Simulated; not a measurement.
# The (111) surface of cubic BaZrO3 in its 1x1 cell (cut with top plane Ba + 3 O, bottom plane Ba + 3 O), relaxed from an ideal cut (the real face may reconstruct), outermost plane spacing 1.22 Å in the ideal cut (one of several cuts of this face), with 1 Ba, 3 O a cell over the bulk's ratio

These are PBE (plane waves to 420 eV, PAW) values and carry that method's errors.

Slab: 29 atoms, Ba6O18Zr5, 12.2 Å thick at the start; k 5x5x1, smearing 0.025 eV, dipole-corrected; all atoms relaxed; start symmetry kept, larger cells not searched; no spin (no spin-polarised run to compare, though such a face may carry moments), no spin-orbit, no U. The slab shows no gap over 0.04 eV on its mesh.

```json
{
  "work_function_of_the_top_face": "5.36 eV",
  "ionisation potential (bulk valence edge below the top vacuum level)": "5.25 eV",
  "energy_released_by_relaxation": "0.45 eV",
  "cost": "around 7 core-minutes (rough)"
}
```
